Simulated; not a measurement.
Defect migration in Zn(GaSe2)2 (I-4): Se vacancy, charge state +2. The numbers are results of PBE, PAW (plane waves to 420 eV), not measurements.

Cell of 56 host sites held at the relaxed PBE lattice; the Γ point alone; Fermi-Dirac width 0.01 eV, spin-restricted; finite-size errors left in. No zero-point or tunnelling terms. The charge state is imposed; whether it is stable for some Fermi level was not computed. Forms of the defect that were not tried may lie lower.

Barriers: single points on a 2×2×2 k-point mesh shifted by half a step at the bands' geometries (they differ from the bands' own by up to 0.27 eV, and are uncertain by about as much).

The step: a nearby Se atom hops onto the vacant site (strongly reconstructed ends); the atom moves 4.06 Å along (0.54, 0.02, 0.24) of the unit cell; the moving atom starts with neighbours Ga at 2.36, Ga at 2.49; Zn at 2.52 Å and ends with Ga at 2.35, Ga at 2.48; Zn at 2.55 Å.

Question: Predict the migration barrier of this step from PBE, PAW.

Answer: 1.28 eV, the same both ways. At the saddle the moving atom has neighbours Ga at 2.30, Ga at 2.95; Zn at 2.57 Å. The saddle point's order was not checked.
